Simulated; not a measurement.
The parent structure is MgSe in the rock salt structure (space group Fm-3m, No. 225; a = 5.450 Å). Axes: x, y, z lie along the cube axes.

Level of theory: Kohn–Sham DFT with the PBEsol functional, run with PAW and 420 eV plane waves, scalar-relativistic without spin-orbit coupling.

It is then changed as follows: the cell is stretched by 1.47 % along z with no lateral relaxation, atoms relaxed at fixed cell.

Predict the stress tensor and what it implies for the stiffness.

Stress of the strained cell less that of the base (GPa, compression positive):
```
  -0.48    0.00    0.00
   0.00   -0.48    0.00
   0.00    0.00   -1.71
```

Then −Δσ_ii/ε with ε = 0.0147 gives secant stiffness values (nonlinear terms included at this strain): C33 ≈ 116 GPa, C13 ≈ 33 GPa and C23 ≈ 33 GPa.

Whether these cells are dynamically stable was not tested.
